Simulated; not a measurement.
Start from Bi in the A7 type structure (space group R-3m, No. 166; a = 4.5205 Å, c = 12.0283 Å (hexagonal axes); layered).

Computed with r2SCAN+rVV10/PAW, scalar-relativistic without spin-orbit coupling.

Before the change:

```
Item                             Result
-------------------  ------------------
Magnetic state       not spin-polarised
Largest site moment             0.00 μB
```

Perturbation: Fe takes the place of Bi on all its sites, then cell and atoms are relaxed.

Tabulated Pauling electronegativity and covalent radius: Bi 2.02, 1.48 Å; Fe 1.83, 1.32 Å.

Problem. How does this affect the magnetic state and largest site moment?

Solution. The magnetic state becomes ferromagnetic (base: not spin-polarised); the largest site moment goes from zero to 2.92 μB.

The magnetic state is the one reached from the starting moments; the real material's order can differ, and small cells can't hold many antiferromagnetic ones. Whether these cells are dynamically stable was not tested. Fe (to Fm-3m) changed shape or symmetry markedly on relaxing and may have left the parent's structure type. This is not the structure that Fe has at room temperature and ambient pressure.
